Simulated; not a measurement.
For LaC2 (I4/mmm, No. 139), PBE (PAW) gives:

| Quantity | Value |
|---|---|
| equilibrium lattice constant a | 3.952 Å |
| c axis length | 6.575 Å |

Question: What does r²SCAN-D4 (PAW) give for the same quantities?

Answer: 
- lattice constant a: 3.941 Å (shrinks by 0.3 %)
- lattice parameter c: 6.562 Å (decreases by 0.2 %)

Changes are worked out from the printed values.

Unless a cell is named, each level is at its own relaxed cell (PBE 17.11, r²SCAN-D4 16.98 Å³/atom).

The program's density-functional and Hartree–Fock values are scalar-relativistic unless marked +SOC, with PAW data made under PBE.
